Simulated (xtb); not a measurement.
xtb 6.7.1, GFN1-xTB: Fe(fmdH)2(OH2)2 ([OH2]->[Fe]12(<-[OH2])([NH]C=[NH]->1)[NH]C=[NH]->2), charge 0, multiplicity 5, 19 atoms. The geometry is a generated start, not checked to be a minimum at this level.

```json
{
 "method": "GFN1-xTB",
 "--acc": "1 (default)",
 "--etemp (K)": "300 (default)",
 "detailed input (--input)": "none: ANC optimiser, Lindh (1995) Hessian, microcycle=20, maxdispl=1.0, hlow=0.01 (default)",
 "basis_functions": "62",
 "valence_electrons": "58"
}
```

```xyz
19

Fe    -0.0174    -0.3876    -0.2166
C      1.0747     0.7330    -2.4301
N      1.3162    -0.4568    -1.9200
N      0.1780     1.4877    -1.8647
H      1.6306     1.0708    -3.3205
H      2.0162    -0.9912    -2.4172
H      0.0596     2.3877    -2.3159
C      0.8447    -0.6756     2.2746
N      0.1019    -1.6315     1.7731
N      0.7117     0.5368     1.7890
H      1.5369    -0.8745     3.1123
H      0.2803    -2.5405     2.1821
H      1.3507     1.2089     2.1979
O     -1.7490     1.2891     0.3206
H     -1.3670     1.7914    -0.4148
H     -1.2042     1.4944     1.0937
O     -2.1191    -1.5968    -0.2897
H     -2.7221    -0.8604    -0.1293
H     -1.9227    -1.9850     0.5753
```

Charge 0 and multiplicity 5 are set for this test and not shown to be the ground state. GFN-xTB has no spin term: --uhf 4 sets the occupations alone.

The structure is relaxed from this start with --opt LEVEL for the levels crude, sloppy, loose, lax, normal, tight, vtight, extreme, once each. Up to the end of the extreme run atoms move by at most 1.0 Å along an axis.

Question: Which level is enough to come within 20 meV of the tightest end point?

Answer: lax: 69 cycles against 87, ending 0.95 meV above.

| level | cycles | energy above the extreme run (meV) | gradient norm (eV/Å) |
|---|---|---|---|
| crude | 6 | 460 | 0.34 |
| sloppy | 30 | 190 | 0.29 |
| loose | 32 | 190 | 0.16 |
| lax | 69 | 0.95 | 0.10 |
| normal | 73 | 0.25 | 0.036 |
| tight | 77 | 0.050 | 0.014 |
| vtight | 81 | under 0.01 | 0.0094 |
| extreme | 87 | — | 0.0019 |
